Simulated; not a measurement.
**BP, response to strain**

The parent structure is BP in the zinc blende structure (space group F-43m, No. 216).

```yaml
crystal:
  lattice:
    - [0.00000, 2.27418, 2.27418]
    - [2.27418, 0.00000, 2.27418]
    - [2.27418, 2.27418, 0.00000]
  atoms:
    - { symbol: B, position: [0.00000, 0.00000, 0.00000] }
    - { symbol: P, position: [0.25000, 0.25000, 0.25000] }
```

Cartesian axes are those of the cell as printed.

Strains are applied to the cell and any free atomic positions relax; under biaxial strain the out-of-plane vector relaxes too.

Computed with PBE, spin-orbit coupling left out.

Notes on the quantities. energy relative to the base: free energy F.

| change | energy relative to the base | volume per atom | band gap | smallest direct gap | gap character |
|---|---|---|---|---|---|
| base | 0 meV/atom | 11.76 Å³ | 1.25 eV | 3.39 eV | – |
| biaxial strain −1.50 %, plane normal [001], relaxed out of plane | +6.5 meV/atom | 11.49 Å³ | 1.05 eV | 3.32 eV | indirect, Γ → k = (0.417, 0.417, 0) in the run's primitive reciprocal basis |
| biaxial strain −1.00 %, plane normal [001], relaxed out of plane | +2.9 meV/atom | 11.58 Å³ | 1.12 eV | 3.34 eV | indirect, Γ → k = (0.417, 0.417, 0) in the run's primitive reciprocal basis |
| biaxial strain −0.50 %, plane normal [001], relaxed out of plane | +0.7 meV/atom | 11.67 Å³ | 1.18 eV | 3.37 eV | indirect, Γ → k = (0.417, 0.417, 0) in the run's primitive reciprocal basis |
| biaxial strain +0.50 %, plane normal [001], relaxed out of plane | +0.7 meV/atom | 11.85 Å³ | 1.15 eV | 3.31 eV | indirect, Γ → k = (0, 0, 0.417) in the run's primitive reciprocal basis |
| biaxial strain +1.00 %, plane normal [001], relaxed out of plane | +2.7 meV/atom | 11.95 Å³ | 1.06 eV | 3.23 eV | indirect, Γ → k = (0, 0, 0.417) in the run's primitive reciprocal basis |
| biaxial strain +1.50 %, plane normal [001], relaxed out of plane | +6.1 meV/atom | 12.04 Å³ | 0.97 eV | 3.15 eV | indirect, Γ → Γ–M (83 % along) |
| biaxial strain +2.00 %, plane normal [001], relaxed out of plane | +11 meV/atom | 12.13 Å³ | 0.88 eV | 3.07 eV | indirect, Γ → k = (0, 0, 0.417) in the run's primitive reciprocal basis |
| biaxial strain +2.50 %, plane normal [001], relaxed out of plane | +17 meV/atom | 12.22 Å³ | 0.79 eV | 2.99 eV | indirect, Γ → k = (0, 0, 0.417) in the run's primitive reciprocal basis |
| biaxial strain +3.00 %, plane normal [001], relaxed out of plane | +24 meV/atom | 12.32 Å³ | 0.70 eV | 2.92 eV | indirect, Γ → k = (0, 0, 0.417) in the run's primitive reciprocal basis |

No phonon test of stability was made. Labels are those of the standard path for the cell's own space group.
